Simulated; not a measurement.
The starting structures come from a database of crystals and need not be the phases stable at ambient conditions.

By LDA and PBEsol, the system below comes out a metal.

Data:

```yaml
crystal:
  lattice:
    - [2.81600, 0.00000, 0.00000]
    - [-0.93867, 2.65495, 0.00000]
    - [0.93867, 1.32748, 2.29926]
  atoms:
    - { symbol: Ti, position: [0.00000, 0.00000, 0.00000] }
```

Space group of this cell: Im-3m, bcc (W type). The cell is taken as given; by PBEsol its mean pressure is -4.1 GPa.

The current runs along the normal of the first two printed vectors, the (110) plane. All runs by the program, plane waves and PAW, without spin-orbit coupling; the base is PBEsol.

| run | mean pressure (GPa) | G/A, both spins (10¹⁵ S/m²) |
|---|---|---|
| base | -4.1 | 1.56 |
| all lengths scaled by 0.98 | 2.6 | … |
| all lengths scaled by 1.02 | -9.4 | … |
| lda in place of pbesol | -8.5 | 1.56 |
| lengths across the current scaled by 0.98, ions clamped | 0.2 | … |
| lengths across the current scaled by 1.02, ions clamped | -7.7 | 1.56 |
| lengths along the current scaled by 0.97, ions clamped | -0.9 | 1.61 |
| lengths along the current scaled by 1.03, ions clamped | -6.8 | 1.58 |

Problem. What belongs in the gaps?

Solution. 
- all lengths scaled by 0.98, G/A, both spins (10¹⁵ S/m²): 1.64
- all lengths scaled by 1.02, G/A, both spins (10¹⁵ S/m²): 1.53
- lengths across the current scaled by 0.98, ions clamped, G/A, both spins (10¹⁵ S/m²): 1.63
